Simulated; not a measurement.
The structure below was relaxed with PBE/PAW, scalar-relativistic without spin-orbit coupling, earlier PAW set.

Space group I4₁/amd, origin choice 1 (No. 141); a = b = 4.924 Å, c = 9.171 Å, α = β = γ = 90.00°

```json
[
 {"atom": "O", "site": "8e", "symmetry": "2mm.", "x": "0.0000", "y": "0.0000", "z": "0.2771"},
 {"atom": "Mg", "site": "4b", "symmetry": "-4m2", "x": "0.0000", "y": "0.0000", "z": "0.5000"},
 {"atom": "Sr", "site": "4a", "symmetry": "-4m2", "x": "0.0000", "y": "0.0000", "z": "0.0000"}
]
```

Task: Write out a cell with all atoms.

Result: 
```
SrMgO2
1.0
    4.92405     0.00000     0.00000
    0.00000     4.92405     0.00000
    0.00000     0.00000     9.17063
O Mg Sr
8 4 4
Direct
  0.50000   0.50000   0.22289
  0.00000   0.00000   0.27711
  0.50000   0.00000   0.02711
  0.50000   0.00000   0.47289
  0.00000   0.00000   0.72289
  0.50000   0.50000   0.77711
  0.00000   0.50000   0.52711
  0.00000   0.50000   0.97289
  0.50000   0.50000   0.00000
  0.50000   0.00000   0.25000
  0.00000   0.00000   0.50000
  0.00000   0.50000   0.75000
  0.00000   0.00000   0.00000
  0.00000   0.50000   0.25000
  0.50000   0.50000   0.50000
  0.50000   0.00000   0.75000
```
This is the conventional cell.

Each cell is one ordered arrangement of few atoms, which overstates ordering effects compared with a random alloy. No phonon test of stability was made. The cell was made from MgO by this change: x(Sr) = 0.5, 8 atoms, I4_1/amd.
